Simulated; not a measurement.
**Input and output of a self-consistent single point for Si (Fd-3m, 2 atoms in the cell) (unnamed code)**

Level of theory: PBEsol, default PAW files made with PBE (plane waves; the unnamed code).

Input:

Unnamed-code input:
```yaml
crystal:
  lattice:
    - [0.000000, 2.707354, 2.707354]
    - [2.707354, 0.000000, 2.707354]
    - [2.707354, 2.707354, 0.000000]
  atoms:
    - { symbol: Si, position_ang: [0.000000, 0.000000, 0.000000] }
    - { symbol: Si, position_ang: [1.353677, 1.353677, 1.353677] }
basis:
  ecutwfc: 420.0
kpoints:
  mp_grid:
    grid: [8, 8, 8]
hamiltonian:
  xc: pbesol
  pseudopotentials:
    kind: paw
scf:
  occupations:
    method: fermi_dirac
    width: 0.01
output:
  forces: true
  eigenvalues: true
  stress: true
```

The program printed (abridged):

```
WARN dft: RAYON_NUM_THREADS=1 ignored (pool sized by the plan → 1); use --threads N
Pseudopotentials: kind: paw
Pseudopotential: Si, paw, valence charge 4
Crystal: 2 atoms, lattice volume = 39.689 Å³
Basis set: ecut = 420 eV, 749 PW (Γ), exchange–correlation on 54×54×54 points (8 copies of the dense FFT grid, shifted against one another)
Bands: 8, of which v1, the nominal top of the filled ones, is band 4 counted from 1 (3 counted from 0)
Symmetry: 48 space group operations
Space group: Fd-3m (ITA 227), of the structure as read, at distance tolerance 3.4e-5 Å
k-points: 29 of 512
PAW frozen core: Si, regenerated for the run's functional, and the local potential with it
Initial density: superposition of atomic densities (neutral atoms: chi_scale 0, normalization atom), corrected by the library's trained network
Initial wavefunctions: pseudopotential atomic-orbital guess
Eigensolver: davidson
Functional: x = pbesol(κ = 0.804, μ = 0.12345679012345678), c = pbesol(β = 0.046)
SCF iter   1: F=—  HF=-1242.979815 eV  |F-HF|=—  |Δ(HF+E_count)|=         —  Δρ=2.70e-3  dr2=3.13e-3  ethr=1.77e-3  ⟨swp⟩=6.2  Hψ=2090  notcnv=0
all-band conjugate gradients solve this SCF's bands
preconditioner: auto → none
SCF iter   2: F=—  HF=-1242.979525 eV  |F-HF|=—  |Δ(HF+E_count)|=   2.90e-4  Δρ=1.03e-3  dr2=3.79e-4  ethr=3.92e-5  ⟨swp⟩=2.5  Hψ=607  notcnv=0
SCF iter   3: F=—  HF=-1242.979515 eV  |F-HF|=—  |Δ(HF+E_count)|=   9.56e-6  Δρ=1.72e-4  dr2=7.03e-6  ethr=4.73e-6  ⟨swp⟩=2.1  Hψ=352  notcnv=0
SCF iter   4: F=—  HF=-1242.979524 eV  |F-HF|=—  |Δ(HF+E_count)|=   8.20e-6  Δρ=1.64e-5  dr2=8.13e-8  ethr=8.79e-8  ⟨swp⟩=2.0  Hψ=330  notcnv=0
iter 5 did not close the SCF: its close was put off for the readings that it lacked (scf_convergence_deferred on its scf_iter line)
SCF iter   5: F=-1242.979524 eV  HF=-1242.979524 eV  |F-HF|=2.23e-10  |Δ(HF+E_count)|=   1.52e-8  Δρ=4.76e-6  dr2=5.04e-9  ethr=1.02e-9  ⟨swp⟩=1.9  Hψ=313  notcnv=0
SCF iter   6: F=-1242.979524 eV  HF=-1242.979524 eV  |F-HF|=1.73e-11  |Δ(HF+E_count)|=  6.78e-10  Δρ=4.58e-7  dr2=5.30e-11  ethr=6.30e-11  ⟨swp⟩=1.6  Hψ=714  notcnv=0
SCF 1 converged in 6 iterations: F = -1242.979524 eV  dr2 = 5.30e-11
SCF converged after 6 iterations
Free energy (F): -1242.979524 eV
Harris-Foulkes:  -1242.979524 eV  (|F-HF|=1.73e-11)
Internal energy: -1242.979524 eV  (E = F + TS)
E sigma→0 (E₀):  -1242.979524 eV
Fermi energy:    6.519840 eV
--- Per-component energies (eV) ---
  E_band       = 9.325517
  E_kinetic    = 80.893485
  E_local      = -54.087384  (includes V_loc(G=0)·N_el)
  E_nonlocal   = 52.243668
  E_hartree    = 14.539009
  E_xc         = -109.488977
  E_vxc        = -93.828727  (∫ρ·V_xc dr)
  E_paw        = -997.935691  (= ΣΔE_a)
  E_vpaw       = -4.973589  (= ΣTr[D̂ρ^β])
  E_aug_tail   = 0.000012  (compensation charges beyond the density's cutoff)
  E_ewald      = -229.206767
  E_core_change = 0.063121  (= ΣΔE_core)
  E_smearing   = -0.000000  (= −TS)
  E_closure    = -0.000000  (closes the sum)
  Σ components = -1242.979524   (vs F -1242.979524, Δ=0.00e0)
--- Forces (eV/Å), atoms counted from 1 ---
  atom   1  Si     0.00000000     0.00000000     0.00000000
  atom   2  Si    -0.00000000     0.00000000     0.00000000
  max |Σ_I F_I| component: 3.70e-17 eV/Å
--- Stress (GPa, compression-positive) ---
        1.014932       0.000000       0.000000
        0.000000       1.014932      -0.000000
       -0.000000      -0.000000       1.014932
  P = ⅓ Tr σ = 1.0149 GPa (10.149 kbar)
  The stress holds the Pulay correction. Without it, at fixed plane waves, as pw.x and ABINIT print it: P = 0.9855 GPa
--- Band table (eV; the first three rows and the last of 29) ---
  k-point 0: bands = ["-5.7729", "6.2769", "6.2769", "6.2769", "8.7996", "8.7996", "8.7996", "9.6884"]
  k-point 1: bands = ["-5.5664", "4.6608", "5.9819", "5.9819", "8.7458", "9.2308", "9.2308", "11.0154"]
  k-point 2: bands = ["-4.9636", "2.3088", "5.5061", "5.5061", "8.2659", "9.7438", "9.7438", "13.1879"]
  k-point 28: bands = ["-1.4076", "-1.4076", "2.3347", "2.3347", "10.4513", "10.4513", "11.2514", "11.2514"]
```

The run converged in 6 iterations.

The starting cell has typed, rounded lattice constants, without a prior relaxation at this level. Its lattice was rescaled by up to half a per cent. The unnamed code's pressure includes its estimate of the finite-basis (Pulay) stress.
